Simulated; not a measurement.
Base system: SnSe in the GeS type structure (space group Pnma, No. 62; layered, stacked along the Cartesian x axis).

```yaml
crystal:
  lattice:
    - [11.49228, 0.00000, 0.00000]
    - [0.00000, 4.16900, 0.00000]
    - [0.00000, 0.00000, 4.38457]
  atoms:
    - { symbol: Sn, position: [0.11791, 0.25000, 0.09481] }
    - { symbol: Sn, position: [0.38209, 0.75000, 0.59481] }
    - { symbol: Sn, position: [0.88209, 0.75000, 0.90519] }
    - { symbol: Sn, position: [0.61791, 0.25000, 0.40519] }
    - { symbol: Se, position: [0.85700, 0.25000, 0.47762] }
    - { symbol: Se, position: [0.64300, 0.75000, 0.97762] }
    - { symbol: Se, position: [0.14300, 0.75000, 0.52238] }
    - { symbol: Se, position: [0.35700, 0.25000, 0.02238] }
```

Cartesian axes are those of the cell as printed.

Method: PBE-D3(BJ) (PAW; 420 eV plane waves; spin-orbit coupling left out), earlier PAW set.

Before the change:

| Property | Result |
|---|---|
| Shortest interatomic distance | 2.766 Å |
| Pressure | 0.00 GPa |

The change: strain tensor (xx, yy, zz, yz, xz, xy) = (+2.96, +1.38, −1.66, −1.01, +0.49, −0.24) %; the atoms relax in the strained cell.

### Question
What happens to the shortest interatomic distance?

### Answer
The shortest interatomic distance rises by 0.005 Å, from 2.766 Å to 2.771 Å.

### Question
Estimate the effect on the energy relative to the base.

### Answer
The energy goes up by 6.5 meV/atom.

### Question
How does this affect the pressure?

### Answer
The pressure (mean of the normal stresses, compression positive) goes from zero to -0.77 GPa.

### Question
Predict the new largest internal atomic displacement.

### Answer
The largest internal atomic displacement is 0.068 Å.

No phonon test of stability was made. The program warned that a D3 coordination switch lies within reach, so dispersion energies are less smooth here.
